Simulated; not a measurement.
System: antifluorite K2O. Method: revPBE (PAW).

Run with plane-wave cutoff 520 eV, 10×10×10 k mesh, Fermi–Dirac smearing 0.01 eV, scalar-relativistic PAW data made under PBE.

Pressure at four volumes; x = ln(V/24.054 Å³). One pressure is withheld.

```json
[
 {"V (Å³/atom)": "22.611", "x": "-0.0619", "P (GPa)": "1.613"},
 {"V (Å³/atom)": "24.054", "x": "0.0000", "P (GPa)": "-0.009"},
 {"V (Å³/atom)": "25.016", "x": "0.0392", "P (GPa)": "-0.833"},
 {"V (Å³/atom)": "25.497", "x": "0.0583", "P (GPa)": "?"}
]
```

Pass a parabola P(x) through the three rows shown, estimate the bulk modulus and its pressure derivative near zero pressure, and predict the withheld pressure.

Slopes between the rows: (-0.009 − (1.613))/(0.0000 − (-0.0619)) = -26.20 and (-0.833 − (-0.009))/(0.0392 − (0.0000)) = -21.02 GPa. Their difference over the span 0.1011 is c = 5.18/0.1011 = 51.2 GPa, so P(x) = 1.613 + (-26.20)(x − (-0.0619)) + 51.2 (x − (-0.0619))(x − (0.0000)). At the middle row B = −dP/dx = −[-26.20 + 51.2 × 0.0619] = 23.0 GPa, and B′ = dB/dP = 2c/B = 4.5. At x = 0.0583 the parabola gives -1.177 GPa; the run gives -1.182 GPa. The Birch–Murnaghan fit to the energies at all volumes has B0 = 22.9 GPa and B′ = 4.4.
